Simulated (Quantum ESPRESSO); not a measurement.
Short convergence ladders for Zr2Al3Zn (R3m, 6 atoms in the cell)

```
CELL_PARAMETERS angstrom
      2.63996    -1.52418     4.22622
      0.00000     3.04836     4.22622
     -2.63996    -1.52418     4.22622
ATOMIC_POSITIONS crystal
  Zr 0.62846 0.62846 0.62846
  Zr 0.37549 0.37549 0.37549
  Al 0.00000 0.50000 0.00000
  Al 0.00000 0.00000 0.50000
  Al 0.50000 0.00000 0.00000
  Zn 0.00000 0.00000 0.00000
```

Base method: LDA (PZ), GBRV 1.5 ultrasoft (LDA) pseudopotentials (plane waves; Quantum ESPRESSO).

Base settings: ecutwfc = 50 Ry; ecutrho = 400 Ry; occupations = smearing; smearing = gaussian; degauss = 0.0073499 Ry; potentials = {Zr: zr_lda_v1.uspp.F.UPF, Al: al_lda_v1.uspp.F.UPF, Zn: zn_lda_v1.uspp.F.UPF}; K_POINTS = automatic 3 3 3 0 0 0; conv_thr = 1e-09 Ry; mixing_beta = 0.5.

The count of work is k-points × plane waves × bands × iterations; it is no time. Core times come from one kind of shared machine, to one figure; runs under 30 s give none.

**The plane-wave cutoff**

Moved along: ecutrho.

The mesh stays at the base's, so the ladder's end is converged at best in this setting alone.

Only quantities that move along the ladder and can be compared are tabulated.

```csv
ecutwfc,free energy less the last step's (meV/atom),pressure (GPa),largest difference of a force vector from the last step's (eV/Å),count of work / last
17.5 Ry,11959.38,-452.13,0.046,0.088
20 Ry,5153.80,-220.30,0.003,0.090
28 Ry,302.24,-24.34,0.001,0.15
45 Ry,7.20,-3.85,0.000,0.30
50 Ry,4.91,-3.85,0.000,0.36
60 Ry,3.43,-3.74,0.000,0.47
100 Ry,0.00,-3.75,0.000,1.0
```

Coarsest ecutwfc that holds the free energy within 2 meV/atom: not settled: the last two steps still differ by 3.4 meV/atom, over half the tolerance, so the ladder does not show it.

Coarsest ecutwfc that holds the pressure within 0.5 GPa of the last step, with all finer ones: 45 Ry, at 0.30 of the last step's count of work; the step before is off by 21 GPa.

Coarsest ecutwfc that holds the forces within 0.01 eV/Å of the last step, with all finer ones: 20 Ry, at 0.090 of the last step's count of work; the step before is off by 0.046 eV/Å.

At the lowest cutoff the pressure lies 448 GPa under the last step's, the usual sign of Pulay stress in an incomplete plane-wave basis.

**The cutoff for other potential files**

Level: DFT, LDA (PZ), plane waves, PSlibrary PAW (LDA, semicore) pseudopotentials.

In this ladder: pseudopotentials = {Zr: Zr.pz-spn-kjpaw_psl.1.0.0.UPF, Al: Al.pz-n-kjpaw_psl.1.0.0.UPF, Zn: Zn.pz-spn-kjpaw_psl.1.0.0.UPF}. Moved along: ecutrho.

The second cell is the first with its lattice scaled by 0.98.

The mesh stays at the base's, so the ladder's end is converged at best in this setting alone.

Only quantities that move along the ladder and can be compared are tabulated.

| ecutwfc | free energy less the last step's (meV/atom) | energy of the compressed cell less the first (meV/atom) | pressure (GPa) | largest difference of a force vector from the last step's (eV/Å) | count of work / last |
|---|---|---|---|---|---|
| 38 Ry | 2545.46 | 7.79 | -125.72 | 0.009 | 0.12 |
| 47 Ry | 382.06 | 2.61 | -27.66 | 0.002 | 0.15 |
| 59 Ry | 55.45 | 1.67 | -4.84 | 0.000 | 0.20 |
| 85 Ry | 15.43 | 1.47 | -4.11 | 0.000 | 0.36 |
| 128 Ry | 2.10 | 1.47 | -3.57 | 0.000 | 0.65 |
| 170 Ry | 0.00 | 1.46 | -3.52 | 0.000 | 1.0 |

Coarsest ecutwfc that holds the forces within 0.005 eV/Å of the last step, with all finer ones: 47 Ry, at 0.15 of the last step's count of work; the step before is off by 0.009 eV/Å.

Coarsest ecutwfc that holds the pressure within 0.5 GPa of the last step, with all finer ones: 128 Ry; the step before is off by 0.59 GPa.

Coarsest ecutwfc that holds the energy of the compressed cell less the first within 1 meV/atom of the last step, with all finer ones: 59 Ry, at 0.20 of the last step's count of work; the step before is off by 1.1 meV/atom.

At the lowest cutoff the pressure lies 122 GPa under the last step's, the usual sign of Pulay stress in an incomplete plane-wave basis.

**The relaxed cell against the cutoff**

On Zr2Al3Zn (R-3m, 6 atoms in the cell): atoms on their sites.

In this ladder: calculation = vc-relax; tprnfor = default; tstress = default. Moved along: ecutrho.

The mesh stays at the base's, so the ladder's end is converged at best in this setting alone.

Only quantities that move along the ladder and can be compared are tabulated.

| ecutwfc | relaxed volume (Å³/atom) | relaxation steps | core time / last (rough) |
|---|---|---|---|
| 25 Ry | 14.299 | 4 | 0.10 |
| 30 Ry | 15.739 | 2 | 0.10 |
| 35 Ry | 16.381 | 4 | 0.2 |
| 50 Ry | 16.469 | 5 | 0.4 |
| 75 Ry | 16.474 | 5 | 0.7 |
| 100 Ry | 16.479 | 5 | 1 |

Coarsest ecutwfc that holds the relaxed volume within 0.033 Å³/atom of the last step, with all finer ones: 50 Ry, at about 0.4 of the last step's time; the step before is off by 0.098 Å³/atom.

At the lowest cutoff the cell relaxes to a volume 13 % smaller than at the highest.

On the base run: the starting cell comes from a database of computed structures (which also holds hypothetical and non-ambient phases and stackings), without a prior relaxation at this level. Its lattice was rescaled by up to half a per cent. One atom was moved a little off its site on purpose. Without a gap this mesh is coarse (it stands for a supercell whose shortest vector is 16 Å).
